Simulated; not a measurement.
Structure of amorphous Si31O62 on 4H silicon carbide (0001) (periodic cell): Atoms 1 to 120 are the crystal's; the lateral cell is the crystal's, and c was relaxed.

```
CELL_PARAMETERS angstrom
      9.28226     0.00000     0.00000
      0.00000    10.71824     0.00000
      0.00000     0.00000    26.60240
ATOMIC_POSITIONS crystal
  C  0.99407 0.16687 0.00758
  C  0.16311 0.42028 0.00667
  C  0.99729 0.66770 0.01748
  C  0.15734 0.91410 0.00583
  C  0.33630 0.16881 0.00419
  C  0.49585 0.42145 0.01525
  C  0.33118 0.66907 0.01122
  C  0.51056 0.91016 0.00829
  C  0.66436 0.16778 0.01707
  C  0.82465 0.41697 0.00810
  C  0.66451 0.67910 0.00993
  C  0.81787 0.91042 0.00838
  C  0.99331 0.99981 0.10132
  C  0.16539 0.25234 0.10066
  C  0.99502 0.49970 0.10335
  C  0.16195 0.75292 0.10445
  C  0.33021 0.00077 0.09881
  C  0.49622 0.25211 0.10409
  C  0.32833 0.50071 0.10421
  C  0.49678 0.75202 0.10634
  C  0.66302 0.00151 0.10642
  C  0.82985 0.25283 0.10422
  C  0.66311 0.50401 0.10291
  C  0.82986 0.75153 0.10727
  C  0.16362 0.08470 0.19659
  C  0.99748 0.33429 0.19887
  C  0.16258 0.58486 0.19882
  C  0.99610 0.83615 0.19932
  C  0.49525 0.08538 0.19873
  C  0.33010 0.33425 0.19866
  C  0.49700 0.58523 0.19955
  C  0.33004 0.83694 0.19888
  C  0.83012 0.08591 0.19937
  C  0.66289 0.33597 0.19945
  C  0.82971 0.58429 0.19960
  C  0.66386 0.83588 0.20031
  C  0.99778 0.00325 0.29321
  C  0.16441 0.25114 0.29313
  C  0.99584 0.50098 0.29382
  C  0.16354 0.75221 0.29243
  C  0.32959 0.00393 0.29433
  C  0.49740 0.25153 0.29516
  C  0.33147 0.50052 0.29290
  C  0.49768 0.75358 0.29396
  C  0.66260 0.00292 0.29411
  C  0.82917 0.25181 0.29537
  C  0.66376 0.50286 0.29533
  C  0.83068 0.75182 0.29416
  C  0.00021 0.17075 0.38951
  C  0.16319 0.41933 0.38671
  C  0.00054 0.66783 0.38783
  C  0.16422 0.91774 0.38851
  C  0.32884 0.17337 0.39223
  C  0.50054 0.41780 0.39116
  C  0.33048 0.66815 0.38454
  C  0.49401 0.92299 0.39100
  C  0.66274 0.16370 0.39352
  C  0.82933 0.41810 0.39253
  C  0.66455 0.67195 0.39187
  C  0.83131 0.91908 0.38688
  Si 0.98938 0.00478 0.02664
  Si 0.15763 0.24703 0.02633
  Si 0.99518 0.50014 0.03079
  Si 0.16924 0.74778 0.03118
  Si 0.33591 0.99668 0.02441
  Si 0.49848 0.25402 0.03159
  Si 0.32928 0.50790 0.03087
  Si 0.48722 0.74575 0.03549
  Si 0.66345 0.00426 0.03595
  Si 0.83586 0.24768 0.03104
  Si 0.66149 0.50851 0.02956
  Si 0.83453 0.74960 0.03725
  Si 0.16212 0.08456 0.12304
  Si 0.99789 0.33308 0.12618
  Si 0.16245 0.58519 0.12651
  Si 0.99714 0.83669 0.12745
  Si 0.49436 0.08541 0.12634
  Si 0.32880 0.33488 0.12628
  Si 0.49523 0.58443 0.12745
  Si 0.32889 0.83612 0.12650
  Si 0.83116 0.08632 0.12715
  Si 0.66379 0.33620 0.12658
  Si 0.82965 0.58372 0.12777
  Si 0.66254 0.83496 0.12899
  Si 0.99747 0.00283 0.22134
  Si 0.16423 0.25040 0.22107
  Si 0.99649 0.50074 0.22190
  Si 0.16284 0.75245 0.22098
  Si 0.32897 0.00309 0.22178
  Si 0.49630 0.25184 0.22230
  Si 0.33016 0.50065 0.22127
  Si 0.49695 0.75284 0.22195
  Si 0.66277 0.00302 0.22210
  Si 0.82980 0.25220 0.22244
  Si 0.66306 0.50199 0.22290
  Si 0.83038 0.75164 0.22224
  Si 0.99852 0.16934 0.31728
  Si 0.16390 0.41798 0.31562
  Si 0.99854 0.66805 0.31595
  Si 0.16334 0.91856 0.31634
  Si 0.32966 0.17053 0.31840
  Si 0.49789 0.41820 0.31809
  Si 0.33049 0.66797 0.31434
  Si 0.49593 0.92052 0.31766
  Si 0.66278 0.16709 0.31929
  Si 0.82953 0.41831 0.31883
  Si 0.66342 0.66996 0.31802
  Si 0.83066 0.91996 0.31586
  Si 0.99745 0.00229 0.41095
  Si 0.16171 0.25910 0.41385
  Si 0.99995 0.50296 0.41058
  Si 0.16736 0.75041 0.40949
  Si 0.32441 0.00645 0.41211
  Si 0.49826 0.25249 0.41574
  Si 0.32980 0.50290 0.40888
  Si 0.49063 0.75483 0.41039
  Si 0.66758 0.99285 0.41491
  Si 0.83174 0.24755 0.41289
  Si 0.66377 0.50501 0.41493
  Si 0.83868 0.75416 0.40936
  Si 0.19813 0.93631 0.90196
  Si 0.23958 0.78492 0.75030
  Si 0.37069 0.73749 0.48796
  Si 0.34009 0.60053 0.83665
  Si 0.76380 0.83848 0.50908
  Si 0.82865 0.45028 0.89998
  Si 0.82165 0.06321 0.76671
  Si 0.66408 0.83007 0.97436
  Si 0.62047 0.48816 0.81573
  Si 0.31371 0.18293 0.89368
  Si 0.29655 0.06911 0.72715
  Si 0.52754 0.22496 0.53749
  Si 0.85127 0.23348 0.53433
  Si 0.66118 0.48633 0.70218
  Si 0.75900 0.70570 0.86586
  Si 0.20557 0.53959 0.60148
  Si 0.08084 0.40006 0.51015
  Si 0.49798 0.42525 0.61147
  Si 0.50050 0.74718 0.68285
  Si 0.89861 0.99338 0.59687
  Si 0.32969 0.79578 0.59953
  Si 0.22826 0.98628 0.61706
  Si 0.03361 0.25734 0.72547
  Si 0.48089 0.83530 0.87497
  Si 0.33335 0.00807 0.53415
  Si 0.75753 0.92822 0.69700
  Si 0.14643 0.42538 0.89389
  Si 0.00999 0.85396 0.81155
  Si 0.98248 0.43751 0.67857
  Si 0.59441 0.58868 0.52563
  Si 0.51837 0.06597 0.81048
  O  0.69067 0.24641 0.55690
  O  0.66079 0.43611 0.75987
  O  0.44629 0.48491 0.82182
  O  0.11963 0.89036 0.95230
  O  0.17672 0.17677 0.73772
  O  0.18174 0.08261 0.88745
  O  0.69062 0.09250 0.80608
  O  0.82530 0.50250 0.68201
  O  0.19989 0.74476 0.47211
  O  0.44726 0.10371 0.75550
  O  0.16209 0.44822 0.95284
  O  0.66957 0.63647 0.82127
  O  0.58942 0.87093 0.70153
  O  0.66072 0.51212 0.47818
  O  0.37249 0.84669 0.53840
  O  0.25301 0.93689 0.75324
  O  0.44764 0.14706 0.85527
  O  0.07400 0.52310 0.64080
  O  0.65617 0.73029 0.53078
  O  0.48654 0.75309 0.62136
  O  0.43711 0.30865 0.57812
  O  0.37438 0.18649 0.95055
  O  0.92403 0.11503 0.56237
  O  0.58158 0.62257 0.70125
  O  0.61001 0.50936 0.57759
  O  0.15279 0.28500 0.47704
  O  0.48336 0.07906 0.54754
  O  0.20905 0.68966 0.59052
  O  0.89169 0.19744 0.75129
  O  0.50552 0.91336 0.82283
  O  0.04947 0.41015 0.73622
  O  0.79713 0.39437 0.95445
  O  0.83844 0.22299 0.47419
  O  0.37335 0.91511 0.90933
  O  0.30449 0.05740 0.66519
  O  0.85270 0.88316 0.55844
  O  0.06633 0.76965 0.76291
  O  0.35495 0.50155 0.62930
  O  0.49820 0.25842 0.47897
  O  0.31838 0.68812 0.78737
  O  0.65010 0.80865 0.90036
  O  0.01476 0.50494 0.47271
  O  0.05479 0.96748 0.62441
  O  0.42409 0.69384 0.87485
  O  0.19183 0.46258 0.54977
  O  0.13852 0.85783 0.85325
  O  0.99140 0.28489 0.66498
  O  0.95156 0.35231 0.54731
  O  0.19426 0.55045 0.86190
  O  0.68028 0.95134 0.47748
  O  0.57927 0.38934 0.66411
  O  0.32594 0.75221 0.69751
  O  0.87119 0.79371 0.83827
  O  0.41888 0.61203 0.51919
  O  0.77926 0.00258 0.64218
  O  0.70204 0.41009 0.85966
  O  0.29898 0.01500 0.47493
  O  0.95633 0.99090 0.79387
  O  0.82894 0.60577 0.90347
  O  0.97978 0.40142 0.87657
  O  0.24938 0.31391 0.87349
  O  0.86922 0.76486 0.47075
```

The numbers are results of PBE, scalar-relativistic without spin-orbit coupling (plane waves to 420 eV, PAW), not measurements.

The film was packed at random, melted and quenched on the CHGNet potential while the crystal's atoms were held, annealed with the faces free, and all was then relaxed with DFT. O atoms were pushed apart under 1.9 Å during the dynamics, to hinder bonds among them. The hot cell started wider than the set density and was brought back towards it in steps. It is the lowest in DFT energy of 8 quenches. It is a model cell: composition and starting density were chosen by hand. No dispersion term was used.

Cut-offs for bonds: C-C 1.78 Å, C-Si 2.19 Å, C-O 1.70 Å, Si-Si 2.60 Å, Si-O 2.06 Å, O-O 1.58 Å. Two cations that share two anions don't count as bonded, nor two that share one unless they lie closer than C-C 1.63 Å, C-Si 2.00 Å, Si-Si 2.38 Å.

Task: Which bonds join crystal and film, and how many per nm² of interface (two interfaces a cell)?

Result: Si-O: 9 (4.5 per nm²), C-O: 4 (2.0 per nm²), Si-Si: 4 (2.0 per nm²), C-Si: 3 (1.5 per nm²).

Task: Give the coordination and bond lengths of the film's atoms.

Result: 
```yaml
Mean coordination of Si: 4.06 (1 with 3, 29 with 4, 1 with 7)
Mean coordination of O: 2.03 (60 with 2, 2 with 3)
Mean Si-O bond: 1.641 Å (spread 0.046 Å)
Mean Si-Si bond: 2.407 Å (spread 0.066 Å)
Bond angle at Si: mean 107.4°, spread 13.2°
Bond angle at O: mean 135.1°, spread 15.7°
```

Task: How many Si atoms have 0, 1, 2, 3 and 4 or more oxygen neighbours?

Result: 0: 51, 1: 10, 2: 2, 3: 4, 4: 24.
